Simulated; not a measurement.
# Li, thickness series

Base system: Li in the bcc (W type) structure (space group Im-3m, No. 229).

```
Li
1.0
   -1.73874     1.73874     1.73874
    1.73874    -1.73874     1.73874
    1.73874     1.73874    -1.73874
Li
1
Direct
  0.00000   0.00000   0.00000
```

Cartesian axes are those of the cell as printed.

Free-standing slabs (1 atom(s) a layer) normal to [110] with 15 Å of vacuum; in-plane cell held at bulk.

Calculations: unnamed code, r2SCAN, PAW, cutoff 500 eV, no spin-orbit coupling.

Notes on the quantities. excess energy per area of both faces: slab less bulk energy over the cell's area: twice a surface energy; uncertain by up to 0.1 J/m²; layer's space group: with vacuum.

```json
[
 {"case": "base", "excess energy per area of both faces": "–", "thickness between the outermost nuclei": "–", "layer's space group": "–", "shortest interatomic distance": "301.2 pm"},
 {"case": "1 layer", "excess energy per area of both faces": "–", "thickness between the outermost nuclei": "–", "layer's space group": "Cmmm (No. 65)", "shortest interatomic distance": "301.2 pm"},
 {"case": "2 layers", "excess energy per area of both faces": "1.02 J/m²", "thickness between the outermost nuclei": "2.30 Å", "layer's space group": "Cmme (No. 67)", "shortest interatomic distance": "288.7 pm"},
 {"case": "3 layers", "excess energy per area of both faces": "1.01 J/m²", "thickness between the outermost nuclei": "4.70 Å", "layer's space group": "Cmmm (No. 65)", "shortest interatomic distance": "___"},
 {"case": "4 layers", "excess energy per area of both faces": "1.0 J/m²", "thickness between the outermost nuclei": "7.13 Å", "layer's space group": "Cmme (No. 67)", "shortest interatomic distance": "___"},
 {"case": "5 layers", "excess energy per area of both faces": "1.0 J/m²", "thickness between the outermost nuclei": "9.58 Å", "layer's space group": "Cmmm (No. 65)", "shortest interatomic distance": "___"},
 {"case": "6 layers", "excess energy per area of both faces": "1.0 J/m²", "thickness between the outermost nuclei": "12.04 Å", "layer's space group": "Cmme (No. 67)", "shortest interatomic distance": "___"},
 {"case": "7 layers", "excess energy per area of both faces": "1.0 J/m²", "thickness between the outermost nuclei": "14.47 Å", "layer's space group": "Cmmm (No. 65)", "shortest interatomic distance": "291.4 pm"}
]
```

Task: Estimate the withheld entries from the slabs' thicknesses and the bulk's in-plane cell. The atoms are relaxed, the outermost layer spacings contract the most, and the distances needn't change steadily with the number of layers.

Result: 
- 3 layers, shortest interatomic distance: 292.2 pm
- 4 layers, shortest interatomic distance: 292.8 pm
- 5 layers, shortest interatomic distance: 292.1 pm
- 6 layers, shortest interatomic distance: 291.5 pm

The excess energy carries the mismatch between the slab's and the bulk's meshes. No phonon test of stability was made.
